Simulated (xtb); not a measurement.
xtb 6.7.1, GFN2-xTB: Mg(acac)(amdMe)(dme), 46 atoms. The geometry is a generated start, not checked to be a minimum at this level.

```json
{
 "method": "GFN2-xTB",
 "--acc": "1 (default)",
 "--etemp (K)": "300 (default)",
 "detailed input (--input)": "none: ANC optimiser, Lindh (1995) Hessian, microcycle=20, maxdispl=1.0, hlow=0.01 (default)",
 "basis_functions": "112",
 "valence_electrons": "114"
}
```

The structure is relaxed from this start with --opt LEVEL for the levels crude, sloppy, loose, lax, normal, tight, vtight, extreme, once each. Up to the end of the extreme run atoms move by at most 0.40 Å along an axis.

Question: Choose the cheapest level whose final energy lies within 1 meV of that of extreme.

Answer: tight: 35 cycles against 59, ending 0.12 meV above.

| level | cycles | energy above the extreme run (meV) | gradient norm (eV/Å) |
|---|---|---|---|
| crude | 1 | 13 | 0.20 |
| sloppy | 1 | 13 | 0.20 |
| loose | 1 | 13 | 0.20 |
| lax | 4 | 11 | 0.11 |
| normal | 22 | 1.3 | 0.034 |
| tight | 35 | 0.12 | 0.018 |
| vtight | 44 | 0.025 | 0.0036 |
| extreme | 59 | — | 0.0021 |
